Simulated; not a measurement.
rock salt MgO, (001) cell, strained to MgO +2.0% (held in plane at the lattice of MgO strained by +2 %): strain +2.00 and +2.00 % in plane, -1.27 % along the normal after relaxing.

```yaml
crystal:
  lattice:
    - [3.06792, 0.00000, 0.00000]
    - [0.00000, 3.06792, 0.00000]
    - [0.00000, 0.00000, 4.19957]
  atoms:
    - { symbol: Mg, position: [0.00000, 0.00000, 0.00000] }
    - { symbol: O, position: [0.50000, 0.50000, 0.00000] }
    - { symbol: Mg, position: [0.50000, 0.50000, 0.50000] }
    - { symbol: O, position: [0.00000, 0.00000, 0.50000] }
```

Methods: PBE (plane waves to 420 eV, PAW); r2SCAN (plane waves to 500 eV, PAW); HSE06 (plane waves to 420 eV, PAW). Geometries and values that name no level are of the first. No spin–orbit coupling; PBE gaps are too small against experiment. Its k-point mesh 10×10×8, Fermi–Dirac width 0.01 eV. HSE06 ran on meshes of its own (7×7×5); its edges and gaps are taken over the mesh and over extra points off it, mostly where PBE has its edges.

All levels ran on one geometry.

```csv
level,mesh,gap (eV),valence edge over the mean potential (eV),conduction edge (eV)
PBE,10×10×8,4.19,4.66,8.85
r2SCAN,10×10×8,5.05,4.26,9.30
HSE06,7×7×5,5.86,3.44,9.30
```
